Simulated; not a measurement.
The starting structures come from a database of crystals and need not be the phases stable at ambient conditions.

Crystal: BaSe (Fm-3m, rock salt, not sure to be the ambient phase, 2 atoms a cell, 37.0 Å³ an atom); planes in its conventional cell.

Computed with r2SCAN (plane waves, PAW).

The gap is the functional's own. No spin-orbit coupling. Mid-gap values are interpolated on the energy grid.

| plane | area of the cell (Å²) | mid-gap κ (1/Å) | largest κ in the gap (1/Å) |
|---|---|---|---|
| (111) | 19.2 | 0.24 | 0.25 |
| (001) | 22.2 | ? | ? |
| (110) | 31.4 | ? | ? |

**Question.** The slowest decay depends on the direction. Supply the withheld values.

**Answer.** 
- (001), mid-gap κ (1/Å): 0.19
- (001), largest κ in the gap (1/Å): 0.20
- (110), mid-gap κ (1/Å): 0.22
- (110), largest κ in the gap (1/Å): 0.23
